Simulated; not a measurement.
Consider CoTe2 (space group Pnnm, No. 58; a = 5.259 Å, b = 6.192 Å, c = 3.862 Å; non-magnetic).

The values are results of PBEsol, no spin-orbit coupling, not measurements.

One change was made to it. Results:

The volume per atom decreases by 0.91 Å³, from 20.96 Å³ to 20.05 Å³; the band gap remains zero.

**Question.** Name the change that was made.
(A) pressure 10 GPa
(B) pressure 1.5 GPa
(C) pressure 0.3 GPa
(D) pressure 5 GPa

**Answer.** D, pressure 5 GPa. For comparison, the volume per atom in the other runs: pressure 10 GPa gives 19.32 Å³; pressure 0.3 GPa gives 20.90 Å³; pressure 1.5 GPa gives 20.66 Å³.

Load acts through the strain it causes; cell and atoms are relaxed under it. No phonon test of stability was made. Competing high-pressure phases were not computed. Seeded moments were not kept for the base. All final runs are without spin polarisation.
